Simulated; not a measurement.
**A computed series for ZnInGaO4: response to strain**

Take ZnInGaO4 (space group R3m, No. 160) as the base.

```yaml
crystal:
  lattice:
    - [1.67799, 0.96879, 8.70467]
    - [-1.67799, 0.96879, 8.70467]
    - [0.00000, -1.93758, 8.70467]
  atoms:
    - { symbol: In, position: [0.99692, 0.99692, 0.99692] }
    - { symbol: Ga, position: [0.21295, 0.21295, 0.21295] }
    - { symbol: Zn, position: [0.78119, 0.78119, 0.78119] }
    - { symbol: O, position: [0.13648, 0.13648, 0.13648] }
    - { symbol: O, position: [0.87897, 0.87897, 0.87897] }
    - { symbol: O, position: [0.28877, 0.28877, 0.28877] }
    - { symbol: O, position: [0.70472, 0.70472, 0.70472] }
```

Cartesian axes are those of the cell as printed.

Strains are applied to the cell and any free atomic positions relax; under biaxial strain the out-of-plane vector relaxes too.

The values are results of PBE, spin-orbit coupling left out, earlier PAW set, not measurements.

Notes on the quantities. pressure: mean of the normal stresses, compression positive.

```tsv
variant	pressure	width of the top valence band	space group
base	0.00 GPa	0.45 eV	R3m (No. 160)
biaxial strain +0.38 %, plane normal [001], relaxed out of plane	-0.62 GPa	0.42 eV	R3m (No. 160)
biaxial strain +0.69 %, plane normal [001], relaxed out of plane	-1.09 GPa	0.42 eV	R3m (No. 160)
biaxial strain +1.00 %, plane normal [001], relaxed out of plane	-1.57 GPa	0.40 eV	R3m (No. 160)
isotropic strain +0.84 %	-3.66 GPa	0.40 eV	R3m (No. 160)
uniaxial strain ε_xx = −2.15 %	3.54 GPa	–	Cm (No. 8)
```

The levels and masses belong to the bands next to the band gap. Stability against distortions was not tested.
